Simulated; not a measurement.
## Response to strain in InAs

Consider InAs in the zinc blende structure (space group F-43m, No. 216).

```yaml
crystal:
  lattice:
    - [0.00000, 3.09317, 3.09317]
    - [3.09317, 0.00000, 3.09317]
    - [3.09317, 3.09317, 0.00000]
  atoms:
    - { symbol: In, position: [0.00000, 0.00000, 0.00000] }
    - { symbol: As, position: [0.25000, 0.25000, 0.25000] }
```

Cartesian axes are those of the cell as printed.

Strains are applied to the cell and any free atomic positions relax; under biaxial strain the out-of-plane vector relaxes too.

The values are results of DFT with PBE, PAW potentials and a 420 eV plane-wave cutoff, without spin-orbit coupling, not measurements.

Candidates:
(a) biaxial strain −1.00 %, plane normal [001], relaxed out of plane
(b) biaxial strain −2.50 %, plane normal [001], relaxed out of plane
(c) biaxial strain −3.00 %, plane normal [001], relaxed out of plane
(d) biaxial strain −0.50 %, plane normal [001], relaxed out of plane
(e) biaxial strain −2.00 %, plane normal [001], relaxed out of plane

Notes on the quantities. energy relative to the base: free energy F.

Task: Order them by energy relative to the base, highest first.

Result: (c) biaxial strain −3.00 %, plane normal [001], relaxed out of plane (+12 meV/atom), (b) biaxial strain −2.50 %, plane normal [001], relaxed out of plane (+8.4 meV/atom), (e) biaxial strain −2.00 %, plane normal [001], relaxed out of plane (+5.3 meV/atom), (a) biaxial strain −1.00 %, plane normal [001], relaxed out of plane (+1.3 meV/atom), (d) biaxial strain −0.50 %, plane normal [001], relaxed out of plane (+0.3 meV/atom)

A case with no gap was solved on a k-mesh chosen for an insulator, which is coarse for it. Whether these cells are dynamically stable was not tested. The final runs are not spin-polarised.
